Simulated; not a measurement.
The reference is a 16-atom supercell of InSb in the rock salt structure (space group Fm-3m, No. 225; a = 6.0880 Å) at its relaxed geometry.

Method: r2SCAN, PAW, 500 eV (without spin-orbit coupling).

One change was made to it. Results:

```tsv
quantity	base	after
largest displacement of a host atom from its site in the perfect cell	–	0.21 Å
energy gained by relaxation	–	0.75 eV
```

### Question
Name the change that was made.
(A) Sb on a In site (antisite)
(B) Ta on a In site
(C) Sb vacancy

### Answer
B, Ta on a In site. For comparison, the largest displacement of a host atom from its site in the perfect cell in the other runs: Sb on a In site (antisite) gives 0.01 Å; Sb vacancy gives 0.11 Å.

Small neutral supercell, no image correction; dilute-limit values will differ. Each relaxation held the cell fixed and kept its starting symmetry; stability was not tested. This is not the ambient-pressure structure of InSb.
